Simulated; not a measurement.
**What 1 layer does to BePd**

Consider BePd in the CsCl type structure (space group Pm-3m, No. 221; a = 2.798 Å). Axes: x, y, z lie along the cube axes.

One thing is altered: a free-standing slab of 1 layer (2 atoms, 2 a layer) is cut normal to [110], with 15 Å of vacuum and the in-plane cell held at bulk; in this flat layer symmetry makes every force zero, so the atoms kept their bulk positions and the shortest distance is unchanged by construction; buckling was not tried.

All numbers come from PBEsol, PAW, 420 eV (spin-orbit coupling left out). k-mesh 17×12×1 (Γ-centred); smearing 0.05 eV (Fermi–Dirac), for the changed cell.

```yaml
shortest_interatomic_distance: 2.423 Å (base 2.423 Å)
band_gap: zero (base zero)
```

No phonon test of stability was made. The final runs are not spin-polarised.
